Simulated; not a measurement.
Structures of equal composition on the (111)A surface of zinc-blende AlAs (Al plane on top): 2x2 O adatom at H3; 2x2 O adatom at T4. The slabs share one bottom face, and each structure is named by its start. These are constructed structures in small cells; real faces may alloy, dewet or reconstruct in larger ones, and not all known structures of the face are among them. Slabs of about 14 Å with all that they carry, Fermi-Dirac smearing of 0.025 eV. Bottom of the slabs: H caps. Relaxed from the named starts with such symmetry as they have, on meshes of like density; energies extrapolated to zero smearing; no spin-orbit coupling, no U. Spin-polarised runs, if any, are marked in brackets, and their order is one that fits the cell; the others ran without spin. Where a second, spin-polarised start was run, the lower counts.

Host crystal: zinc-blende AlAs, with a band gap (PBE, scalar-relativistic without spin-orbit coupling).

Level of theory: PBE (plane waves to 420 eV, PAW).

Task: Order them by energy per 1x1 cell (lowest first) at the level PBE.

Result: 2x2 O adatom at H3 (0.000 eV (3 Al–O bonds formed) [spin, 1.0 μB a cell], gap 0.69 eV on the mesh), 2x2 O adatom at T4 (0.221 eV (3 Al–O bonds formed; 1 As–O bonds broke) [spin, 0.5 μB a cell], no gap over 0.04 eV on the mesh)
